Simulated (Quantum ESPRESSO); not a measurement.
Output of a Quantum ESPRESSO run (abridged):

```
     G-vector sticks info
     --------------------
     sticks:   dense  smooth     PW     G-vecs:    dense   smooth      PW
     Sum        2077    1663    499                45429    32543    5097

     bravais-lattice index     =            4
     lattice parameter (alat)  =      12.3106  a.u.
     unit-cell volume          =     951.0556 (a.u.)^3
     number of atoms/cell      =           14
     number of atomic types    =            3
     number of electrons       =        64.00
     number of Kohn-Sham states=           36
     kinetic-energy cutoff     =      40.0000  Ry
     charge density cutoff     =     200.0000  Ry
     scf convergence threshold =      1.0E-10
     mixing beta               =       0.5000
     number of iterations used =            8  plain     mixing
     Exchange-correlation= SLA  PZ   NOGX NOGC
                           (   1   1   0   0   0   0   0)

     crystal axes: (cart. coord. in units of alat)
               a(1) = (   1.000000   0.000000   0.000000 )
               a(2) = (  -0.500000   0.866025   0.000000 )
               a(3) = (   0.000000   0.000000   0.588623 )

     reciprocal axes: (cart. coord. in units 2 pi/alat)
               b(1) = (  1.000000  0.577350 -0.000000 )
               b(2) = (  0.000000  1.154701  0.000000 )
               b(3) = (  0.000000 -0.000000  1.698880 )

     ./la_lda_v1.uspp.F.UPF
     Pseudo is Ultrasoft + core correction, Zval = 11.0
     Using radial grid of  995 points,  8 beta functions with:
     Q(r) pseudized with  8 coefficients,  rinner =    1.700   1.700   1.700
                                                       1.700   1.700   1.700
                                                       1.700

     ./h_lda_v1.4.uspp.F.UPF
     Pseudo is Ultrasoft, Zval =  1.0
     Using radial grid of  615 points,  2 beta functions with:
     Q(r) pseudized with  8 coefficients,  rinner =    0.700

     ./o_lda_v1.2.uspp.F.UPF
   [... lines left out ...]
        13        O      tau(  13) = (   0.6518050   0.0697410   0.1802188  )
        14        O      tau(  14) = (   0.2655050   0.5993502   0.4745304  )

     number of k points=     9
                       cart. coord. in units 2pi/alat
        k(    1) = (   0.0000000   0.0000000   0.0000000), wk =   0.0444444
        k(    2) = (   0.0000000   0.0000000   0.3397759), wk =   0.0888889
        k(    3) = (   0.0000000   0.0000000   0.6795519), wk =   0.0888889
        k(    4) = (   0.0000000   0.3849002   0.0000000), wk =   0.2666667
        k(    5) = (   0.0000000   0.3849002   0.3397759), wk =   0.5333333
        k(    6) = (   0.0000000   0.3849002   0.6795519), wk =   0.5333333
        k(    7) = (   0.3333333   0.5773503   0.0000000), wk =   0.0888889
        k(    8) = (   0.3333333   0.5773503   0.3397759), wk =   0.1777778
        k(    9) = (   0.3333333   0.5773503   0.6795519), wk =   0.1777778

     Dense  grid:    45429 G-vectors     FFT dimensions: (  60,  60,  36)

     Smooth grid:    32543 G-vectors     FFT dimensions: (  50,  50,  30)

     Initial potential from superposition of free atoms

     starting charge      63.9426, renormalised to      64.0000

     negative rho (up, down):  1.677E-01 0.000E+00
     Self-consistent Calculation

     iteration #  1     ecut=    40.00 Ry     beta= 0.50
     Davidson diagonalization with overlap
     ethr =  1.00E-02,  avg # of iterations =  2.0

     negative rho (up, down):  1.660E-01 0.000E+00

     total energy              =    -405.18103885 Ry
     estimated scf accuracy    <       2.90971681 Ry

     iteration #  2     ecut=    40.00 Ry     beta= 0.50
     Davidson diagonalization with overlap
     ethr =  4.55E-03,  avg # of iterations =  2.2

     negative rho (up, down):  1.562E-01 0.000E+00

     total energy              =    -406.11470942 Ry
     estimated scf accuracy    <       0.62689555 Ry

     iteration #  3     ecut=    40.00 Ry     beta= 0.50
     Davidson diagonalization with overlap
     ethr =  9.80E-04,  avg # of iterations =  2.0

     negative rho (up, down):  1.385E-01 0.000E+00

     total energy              =    -406.15067406 Ry
     estimated scf accuracy    <       0.05936615 Ry

   [... 12 blocks of this kind left out ...]

     iteration # 16     ecut=    40.00 Ry     beta= 0.50
     Davidson diagonalization with overlap
     ethr =  8.85E-13,  avg # of iterations =  2.2

     negative rho (up, down):  1.409E-01 0.000E+00

     total energy              =    -406.17688459 Ry
     estimated scf accuracy    <          1.5E-10 Ry

     iteration # 17     ecut=    40.00 Ry     beta= 0.50
     Davidson diagonalization with overlap
     ethr =  2.37E-13,  avg # of iterations =  4.0

     negative rho (up, down):  1.409E-01 0.000E+00
     End of self-consistent calculation

          k = 0.0000 0.0000 0.0000 (  4107 PWs)   bands (ev):

   -24.0963 -24.0000 -12.1272 -11.9853 -11.9853 -11.9132 -11.9132 -11.3419
    -7.5686  -7.3730  -7.3730  -7.3689  -7.3049  -7.3049   0.0174   0.6541
     0.6541   1.0627   1.0627   1.1543   2.9707   3.3818   3.7234   3.7234
     3.9622   3.9622   4.0580   4.4121   4.4121   4.9663   4.9663   5.6142
     9.1829  10.5261  10.8748  10.8750

          k = 0.0000 0.0000 0.3398 (  4083 PWs)   bands (ev):

   -24.0613 -23.9828 -12.2058 -11.9189 -11.8985 -11.8583 -11.8409 -11.6302
    -7.4864  -7.4760  -7.4697  -7.4376  -7.4284  -7.4111   0.2896   0.6565
     0.7175   0.8143   0.9843   1.1304   3.1120   3.6587   3.7056   3.9295
     3.9446   3.9481   4.1697   4.2905   4.5221   4.9359   4.9946   5.0513
     9.8388  10.5714  10.8138  10.8237

   [... 7 blocks of this kind left out ...]

     highest occupied, lowest unoccupied level (ev):     5.6142    9.1829

!    total energy              =    -406.17688459 Ry
     estimated scf accuracy    <          1.1E-11 Ry

     The total energy is the sum of the following terms:
     one-electron contribution =     -96.96486972 Ry
     hartree contribution      =      83.48949846 Ry
     xc contribution           =    -145.36657763 Ry
     ewald contribution        =    -247.33493569 Ry

     convergence has been achieved in  17 iterations

     negative rho (up, down):  1.409E-01 0.000E+00

     Forces acting on atoms (cartesian axes, Ry/au):

     atom    1 type  1   force =    -0.00000000    0.00000000    0.00081686
     atom    2 type  1   force =     0.00000000    0.00000000    0.00081686
     atom    3 type  2   force =    -0.03302487    0.02669708    0.00788410
     atom    4 type  2   force =    -0.03963278   -0.01525184    0.00788410
     atom    5 type  2   force =    -0.00660791   -0.04194892    0.00788410
     atom    6 type  2   force =     0.03302487   -0.02669708    0.00788410
     atom    7 type  2   force =     0.03963278    0.01525184    0.00788410
     atom    8 type  2   force =     0.00660791    0.04194892    0.00788410
     atom    9 type  3   force =     0.03499716   -0.03368554   -0.00815638
     atom   10 type  3   force =     0.04667111    0.01346567   -0.00815638
     atom   11 type  3   force =     0.01167395    0.04715120   -0.00815638
     atom   12 type  3   force =    -0.03499716    0.03368554   -0.00815638
     atom   13 type  3   force =    -0.04667111   -0.01346567   -0.00815638
     atom   14 type  3   force =    -0.01167395   -0.04715120   -0.00815638

     Total force =     0.160471     Total SCF correction =     0.000003

     negative rho (up, down):  1.409E-01 0.000E+00
          total   stress  (Ry/bohr**3)                   (kbar)     P=      -24.83
  -0.00007693   0.00000000   0.00000000          -11.32        0.00        0.00
   0.00000000  -0.00007693   0.00000000            0.00      -11.32        0.00
   0.00000000  -0.00000000  -0.00035251            0.00       -0.00      -51.86

   JOB DONE.
```

**Question.** What input produced this log?

**Answer.** Other spellings and defaults could give the same log, and not every line can be read from it. The input that was run (DFT, LDA (PZ), plane waves, GBRV 1.5 ultrasoft (LDA) pseudopotentials):

```fortran
&CONTROL
    calculation = 'scf'
    prefix = 'pwscf'
    outdir = './work'
    pseudo_dir = './'
    tprnfor = .true.
    tstress = .true.
/
&SYSTEM
    ibrav = 4
    A = 6.51449010
    C = 3.83458000
    nat = 14
    ntyp = 3
    ecutwfc = 40
    ecutrho = 200
    occupations = 'fixed'
    nbnd = 36
/
&ELECTRONS
    conv_thr = 1.0d-10
    mixing_beta = 0.5
/
ATOMIC_SPECIES
La   138.9055  la_lda_v1.uspp.F.UPF
H      1.0080  h_lda_v1.4.uspp.F.UPF
O     15.9990  o_lda_v1.2.uspp.F.UPF
ATOMIC_POSITIONS {bohr}
La    0.00000000    7.10752945    2.29447033
La    6.15530106    3.55376473    5.91762333
H     6.22171676    7.72805231    2.53243902
H    -3.58183124    9.25219092    6.15559202
H     2.50705412    1.52413862    2.53243902
H    -0.06641570    2.93324187    6.15559202
H     9.73713230    1.40910325    2.53243902
H     3.64824694    9.13715556    6.15559202
O     7.55501652    6.51980784    2.21860151
O    -1.86881096    9.80274016    5.84175451
O     2.88677465    3.28293232    2.21860151
O    -1.39971546    4.14148633    5.84175451
O     8.02411202    0.85855402    2.21860151
O     3.26852642    7.37836186    5.84175451
K_POINTS {automatic}
3 3 5  0 0 0
```

The starting cell comes from a database of computed structures (which also holds hypothetical and non-ambient phases and stackings), without a prior relaxation at this level. Forces in this geometry exceed 1 eV/Å.
